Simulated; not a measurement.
ZnSiP2: response to strain

Base system: ZnSiP2 in the chalcopyrite structure (space group I-42d, No. 122; a = 5.3064 Å, c = 10.3798 Å). Axes: x, y, z lie along a, b, c of the conventional cell.

Strains are applied to the cell and any free atomic positions relax; under biaxial strain the out-of-plane vector relaxes too.

Calculations: LDA (PAW, no spin-orbit coupling).

Computed cases, in order: biaxial strain −3.00 %, plane normal [001], relaxed out of plane; biaxial strain −2.25 %, plane normal [001], relaxed out of plane; biaxial strain −1.50 %, plane normal [001], relaxed out of plane; biaxial strain −0.75 %, plane normal [001], relaxed out of plane; the unstrained base.

Between which two neighbouring cases does the gap turn between direct and indirect?

Between biaxial strain −0.75 %, plane normal [001], relaxed out of plane (1.19 eV, indirect, Γ → M–S (33 % along)) and the unstrained base (1.11 eV, direct at Γ). The whole series: biaxial strain −3.00 %, plane normal [001], relaxed out of plane: 1.01 eV, indirect, Γ → M–S (33 % along); biaxial strain −2.25 %, plane normal [001], relaxed out of plane: 1.08 eV, indirect, Γ → M–S (33 % along); biaxial strain −1.50 %, plane normal [001], relaxed out of plane: 1.16 eV, indirect, Γ → M–S (33 % along); biaxial strain −0.75 %, plane normal [001], relaxed out of plane: 1.19 eV, indirect, Γ → M–S (33 % along); the unstrained base: 1.11 eV, direct at Γ.

No phonon test of stability was made.
